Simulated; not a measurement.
The complex C on the S site + 1 H in monolayer 1H WS2 (the S site; H started antibonding at the neighbour, one placement that needn't be the lowest) and its isolated parts, neutral cells.

These are PBE, PAW (plane waves to 420 eV) values and carry that method's errors. Cell and caveats: 48-site cell; 3×3×1 Γ-centred k-points; no spin–orbit coupling; finite-size errors of tenths of an eV.

```csv
defect,charge,"E_f, elements as references (eV)"
C on the S site,0,3.58
H interstitial started on S,0,1.86
```

Question: Is the neutral complex, with H started there, bound against its neutral parts, and by how much?

Answer: The complex has E_f = 4.53 eV: 3.58 + 1.86 − (4.53) = 0.91 eV, bound.
